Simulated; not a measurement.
## HgF2, response to strain

The reference is HgF2 in the fluorite structure (space group Fm-3m, No. 225).

```xyz
3
Lattice="0.0000 2.7694 2.7694 2.7694 0.0000 2.7694 2.7694 2.7694 0.0000" Properties=species:S:1:pos:R:3 pbc="T T T"
Hg     0.0000     0.0000     0.0000
F      1.3847     1.3847     1.3847
F      4.1541     4.1541     4.1541
```

Cartesian axes are those of the cell as printed.

Strains are applied to the cell and any free atomic positions relax; under biaxial strain the out-of-plane vector relaxes too.

All numbers come from plane-wave PAW DFT at the PBEsol level (unnamed code 420 eV), no spin-orbit coupling.

Computed cases, in order: biaxial strain −2.50 %, plane normal [111], relaxed out of plane; biaxial strain −1.67 %, plane normal [111], relaxed out of plane; biaxial strain −1.25 %, plane normal [111], relaxed out of plane; biaxial strain −0.83 %, plane normal [111], relaxed out of plane; biaxial strain −0.42 %, plane normal [111], relaxed out of plane; the unstrained base; biaxial strain +0.42 %, plane normal [111], relaxed out of plane; biaxial strain +0.83 %, plane normal [111], relaxed out of plane; biaxial strain +1.25 %, plane normal [111], relaxed out of plane; biaxial strain +2.08 %, plane normal [111], relaxed out of plane; biaxial strain +2.50 %, plane normal [111], relaxed out of plane.

**Question.** Between which two neighbouring cases does the gap turn between direct and indirect?

**Answer.** Between biaxial strain +0.83 %, plane normal [111], relaxed out of plane (0.76 eV, direct at Γ) and biaxial strain +1.25 %, plane normal [111], relaxed out of plane (0.76 eV, indirect, Γ–S₀ (12 % along) → Γ). The whole series: biaxial strain −2.50 %, plane normal [111], relaxed out of plane: 0.79 eV, direct at Γ; biaxial strain −1.67 %, plane normal [111], relaxed out of plane: 0.77 eV, direct at Γ; biaxial strain −1.25 %, plane normal [111], relaxed out of plane: 0.77 eV, direct at Γ; biaxial strain −0.83 %, plane normal [111], relaxed out of plane: 0.78 eV, direct at Γ; biaxial strain −0.42 %, plane normal [111], relaxed out of plane: 0.78 eV, direct at Γ; the unstrained base: 0.80 eV, direct at Γ; biaxial strain +0.42 %, plane normal [111], relaxed out of plane: 0.77 eV, direct at Γ; biaxial strain +0.83 %, plane normal [111], relaxed out of plane: 0.76 eV, direct at Γ; biaxial strain +1.25 %, plane normal [111], relaxed out of plane: 0.76 eV, indirect, Γ–S₀ (12 % along) → Γ; biaxial strain +2.08 %, plane normal [111], relaxed out of plane: 0.78 eV, indirect, Γ–S₀ (19 % along) → Γ; biaxial strain +2.50 %, plane normal [111], relaxed out of plane: 0.80 eV, indirect, Γ–S₀ (19 % along) → Γ.

Spin-orbit coupling, missing from the scalar runs, can matter with Hg. Stability against distortions was not tested. k-point labels follow each cell's own Brillouin zone.
